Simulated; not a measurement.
Starting structure for H2O on the 1x1 (110) surface of zinc-blende GaAs (cut with top plane As + Ga), one in a 2x1 cell, started at the site 'bridge As-Ga (span 5.0 Å)'.

Host crystal: zinc-blende GaAs, with a band gap (PBE, scalar-relativistic without spin-orbit coupling).

```yaml
crystal:
  lattice:
    - [8.12558, 0.00000, 0.00000]
    - [0.00000, 5.74565, 0.00000]
    - [0.00000, 0.00000, 27.50000]
  atoms:
    - { symbol: As, position: [0.00000, 0.76212, 0.34384] }
    - { symbol: As, position: [0.50000, 0.76212, 0.34384] }
    - { symbol: Ga, position: [0.25000, 0.55290, 0.36878] }
    - { symbol: Ga, position: [0.75000, 0.55290, 0.36878] }
    - { symbol: As, position: [0.25000, 0.22684, 0.42632] }
    - { symbol: As, position: [0.75000, 0.22684, 0.42632] }
    - { symbol: Ga, position: [0.00000, 0.97491, 0.42348] }
    - { symbol: Ga, position: [0.50000, 0.97491, 0.42348] }
    - { symbol: As, position: [0.00000, 0.73504, 0.50000] }
    - { symbol: As, position: [0.50000, 0.73504, 0.50000] }
    - { symbol: Ga, position: [0.25000, 0.48141, 0.50000] }
    - { symbol: Ga, position: [0.75000, 0.48141, 0.50000] }
    - { symbol: As, position: [0.25000, 0.22684, 0.57368] }
    - { symbol: As, position: [0.75000, 0.22684, 0.57368] }
    - { symbol: Ga, position: [0.00000, 0.97492, 0.57653] }
    - { symbol: Ga, position: [0.50000, 0.97492, 0.57653] }
    - { symbol: As, position: [0.00000, 0.76211, 0.65617] }
    - { symbol: As, position: [0.50000, 0.76211, 0.65617] }
    - { symbol: Ga, position: [0.25000, 0.55290, 0.63122] }
    - { symbol: Ga, position: [0.75000, 0.55290, 0.63122] }
    - { symbol: O, position: [0.12500, 0.15751, 0.68453] }
    - { symbol: H, position: [0.19884, 0.29152, 0.68998] }
    - { symbol: H, position: [0.19884, 0.02349, 0.68998] }
```

Calculation: PBE (plane waves to 420 eV, PAW).

Model: 23-atom slab, 8.6 Å thick at the start under the adsorbate (thin: gaps and levels are the slab's own), 3x4x1 mesh, Fermi-Dirac 0.01 eV, dipole correction, 8 atoms held, the rest relaxed; no symmetry held; no spin, no spin-orbit, no U, no dispersion correction. Held atoms (counted from 1): 1, 2, 3, 4, 5, 6, 7, 8.

Which atoms move most when this structure relaxes, how far, and what energy is gained?

the energy falls by 1.23 eV. At the end it is bonded to Ga. In PBE it is, or lies within 0.03 eV of, the lowest of the starts that converged. Moves over a fifth of the largest (Å, atoms counted from 1):

```
atom     Δx     Δy    Δz
----  -----  -----  ----
H22    1.18  -0.84  0.07
O21    1.01   0.54  0.33
H23   -0.36   0.71  0.07
```

Path of the relaxation:

```
step  E − E_final (eV)
----  ----------------
1                1.225
3                0.792
6                0.377
8                0.187
11               0.078
13               0.026
16               0.001
18               0.000
```
